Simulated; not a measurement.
**InGaP2 (R3m, No. 160, 4 atoms in the cell; start mp-1223642)**

The numbers are results of PBE0 form with 50 % exact exchange (plane waves, PAW), not measurements.

Numerical settings: plane-wave cutoff 460 eV, 8×8×8 k mesh, Fermi–Dirac smearing 0.01 eV, scalar-relativistic PAW data made under PBE.

Cell (relaxed with PBEsol):

```
GaInP2
1.0
    1.99944     1.15438     6.56147
   -1.99944     1.15438     6.56147
    0.00000    -2.30876     6.56147
In Ga P
1 1 2
Direct
  0.49929   0.49929   0.49929
  0.99994   0.99994   0.99994
  0.88064   0.88064   0.88064
  0.37014   0.37014   0.37014
```

| Item | Result |
|---|---|
| band gap | 3.74 eV (on the SCF k mesh) |

Note: cell and atoms aren't relaxed at this level (largest force component 0.10 eV/Å, pressure -1.1 GPa).

Spin–orbit coupling is not included.

Static lattice: no zero-point or thermal effects.

A start named mp-… is a Materials Project structure, which need not be a measured phase.
